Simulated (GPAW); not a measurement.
Worked example: self-consistent single point of PtTe2 (P-3m1, 3 atoms in the cell) in GPAW.

Method: LDA (Perdew-Wang 92), GPAW PAW datasets LDA (gpaw-data 1.0.1) (plane waves; GPAW 25.7.0).

```
PtTe2
1.0
    2.01500    -3.49008     0.00000
    2.01500     3.49008     0.00000
    0.00000     0.00000     5.22000
Te Pt
2 1
Direct
  0.33333   0.66667   0.25400
  0.66667   0.33333   0.74600
  0.00000   0.00000   0.00000
```

Reference input (self-consistent single point, DFT PBE, plane waves, GPAW PAW datasets PBE (gpaw-data 1.0.1)): mode = pw; ecut = 600 eV; xc = PBE; kpts = 10 10 7; mesh shift (steps) = 0 0 0; occupations.name = methfessel-paxton; occupations.width = 0.2 eV; occupations.order = 0; nbands = -9; convergence.density = 1e-05 e/electron; symmetry.symmorphic = false; symmetry.tolerance = 0.0005. This run's input differs from it in these lines:

```diff
@@ -14,3 +14,3 @@
 calc = GPAW(mode={'name': 'pw', 'ecut': 600},
-            xc='PBE',
+            xc='LDA',
             kpts={'size': (10, 10, 7), 'gamma': True},
```

Its files differ too (potentials: GPAW PAW datasets LDA (gpaw-data 1.0.1)).

Log, with long lists cut:

```
     iter     time        total  log10-change:
                         energy   eigst   dens
iter:   1 --:--:--   -17.486563
iter:   2 --:--:--   -17.396206   -1.25  -1.30
iter:   3 --:--:--   -17.110841   -2.01  -1.31
iter:   4 --:--:--   -17.038472   -3.20  -1.40
iter:   5 --:--:--   -16.968237   -2.46  -1.52
iter:   6 --:--:--   -16.964168   -3.87  -2.12
iter:   7 --:--:--   -16.946045   -3.25  -2.26
iter:   8 --:--:--   -16.945909   -4.87  -2.67
iter:   9 --:--:--   -16.944594c  -4.17  -2.74
iter:  10 --:--:--   -16.944573c  -4.83  -3.21
iter:  11 --:--:--   -16.944570c  -6.11  -3.37
iter:  12 --:--:--   -16.944579c  -6.59  -3.36
   [... lines left out ...]
iter:  14 --:--:--   -16.944621c  -6.41  -3.24
iter:  15 --:--:--   -16.944622c  -7.59c -3.30
iter:  16 --:--:--   -16.944589c  -5.84  -3.31
iter:  17 --:--:--   -16.944569c  -5.89  -3.37
iter:  18 --:--:--   -16.944568c  -7.10  -3.51
iter:  19 --:--:--   -16.944568c  -6.66  -3.58
iter:  20 --:--:--   -16.944571c  -6.94  -3.94
iter:  21 --:--:--   -16.944569c  -7.44c -4.07
iter:  22 --:--:--   -16.944571c  -7.53c -4.24
iter:  23 --:--:--   -16.944571c  -8.46c -4.35
iter:  24 --:--:--   -16.944571c  -9.73c -4.74
iter:  25 --:--:--   -16.944571c  -8.81c -4.78
iter:  26 --:--:--   -16.944571c -10.05c -5.20c
Converged after 26 iterations.

Dipole moment: (0.000000, -0.000000, -0.000000) |e|*Ang

Energy contributions relative to reference atoms: (reference = -869371.741155)

Kinetic:         +5.842481
Potential:       -6.592571
External:        +0.000000
XC:             -15.716990
Entropy (-ST):   -0.026091
Local:           -0.464445
SIC:             +0.000000
--------------------------
Free energy:    -16.957616
Extrapolated:   -16.944571

Showing only first 2 kpts
 Kpt  Band  Eigenvalues  Occupancy
  0    12      7.82183    1.99972
  0    13      9.43647    0.00000
  0    14      9.43647    0.00000
  0    15      9.75796    0.00000

  1    12      7.67250    2.00000
  1    13      9.21106    0.00000
  1    14      9.65572    0.00000
  1    15      9.65572    0.00000

Fermi level: 8.33572

No gap
No difference between direct/indirect transitions
Energy (eV): -16.944571

Forces in eV/Ang:
  0 Te    0.00000    0.00000    0.13692
  1 Te    0.00000   -0.00000   -0.13692
  2 Pt   -0.00000    0.00000    0.00000

Stress tensor:
     0.010684     0.000000     0.000000
     0.000000     0.010684    -0.000000
     0.000000    -0.000000     0.009587
Stress (GPa, Voigt): [ 1.7118  1.7118  1.536  -0.      0.      0.    ]
```

The run converged in 26 iterations. GPAW prints stress with tension positive. Against the reference run the pressure goes from 5.11 to -1.65 GPa and the largest force goes from 0.547 to 0.137 eV/Å.

The starting cell has typed, rounded lattice constants, without a prior relaxation at this level. Spin polarisation is off.

Cost on one core of a shared machine: roughly 2 min.
